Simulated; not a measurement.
## Effect of O on a C site, symmetric start (arrangement A) on NbC

Start from a 16-atom supercell of NbC in the rock salt structure (space group Fm-3m, No. 225; a = 4.482 Å) at its relaxed geometry.

Perturbation: a neutral O on a C site, symmetric start (arrangement A), atoms relaxed at fixed cell.

All numbers come from r2SCAN, scalar-relativistic without spin-orbit coupling. Γ-centred 7×7×7 mesh, Fermi–Dirac width 0.05 eV.

The energy gained by relaxation comes out as 0.89 eV and the mean distance from the defect site to its nearest host atoms goes up by 0.12 Å (2.24 Å → 2.36 Å).

The cell is small, so the values are those of an ordered compound at a high defect concentration; dilute-limit values will differ. The defect started on the symmetric site and kept its symmetry, so it may sit on a saddle. No Hubbard U is applied, and correlation can decide whether such a compound is a metal. The final runs are not spin-polarised. An odd electron count without spin: NbC. The defect cell is not spin-polarised.
